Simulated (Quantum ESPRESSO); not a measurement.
**How a calculation on LiCl (Fm-3m, 2 atoms in the cell) responds to its settings**

```
LiCl
1.0
   -2.54771     0.00000     2.54771
    0.00000     2.54771     2.54771
   -2.54771     2.54771     0.00000
Li Cl
1 1
Direct
  0.00000   0.00000   0.00000
  0.50000   0.50000   0.50000
```

Base run A: PBE, SSSP 1.1.2 efficiency (PBE) pseudopotentials (Quantum ESPRESSO), self-consistent single point.

Its settings: ecutwfc = 40 Ry; ecutrho = 320 Ry; occupations = smearing; smearing = fd; degauss = 0.000734986 Ry; potentials = {Li: li_pbe_v1.4.uspp.F.UPF, Cl: cl_pbe_v1.4.uspp.F.UPF}; K_POINTS = automatic 9 9 9 1 1 1; conv_thr = 1e-10 Ry; mixing_beta = 0.7.

The starting cell comes from a database of computed structures (which also holds hypothetical and non-ambient phases and stackings), without a prior relaxation at this level. Its lattice was rescaled by a random factor within 2.5 % of one. The shifted mesh does not hold Γ, so a gap read on it misses any band edge there.

Runs:
- B: ecutrho: 320 Ry → 200 Ry; pseudopotentials: {Li: li_pbe_v1.4.uspp.F.UPF, Cl: cl_pbe_v1.4.uspp.F.UPF} → {Li: li_lda_v1.4.uspp.F.UPF, Cl: cl_lda_v1.4.uspp.F.UPF} [LDA (PZ)]
- C: input_dft: default → pbesol [PBEsol]
- D: input_dft: default → rpbe [RPBE]
- E: input_dft: default → revpbe [revPBE]
- F: input_dft: default → blyp [BLYP]
- G: input_dft: default → wc [Wu-Cohen GGA]
- H: input_dft: default → pw91 [PW91]
- I: input_dft: default → vdw-df2 [vdW-DF2]
- J: input_dft: default → vdw-df-cx [vdW-DF-cx]
- K: input_dft: default → rvv10 [rVV10]

| run | pressure (GPa) | gap on the mesh (eV) |
|---|---|---|
| A | 1.07 | 6.559 |
| B | (withheld) | 6.217 |
| C | -0.62 | 6.339 |
| D | 3.06 | 6.809 |
| E | 2.80 | 6.757 |
| F | 2.80 | 6.709 |
| G | -0.45 | 6.343 |
| H | 1.05 | 6.551 |
| I | 2.53 | 6.728 |
| J | (withheld) | 6.578 |
| K | 0.37 | (withheld) |

Task: Complete the blanks.

Result: 
- B, pressure (GPa): -2.70
- J, pressure (GPa): 0.29
- K, gap on the mesh (eV): 6.421
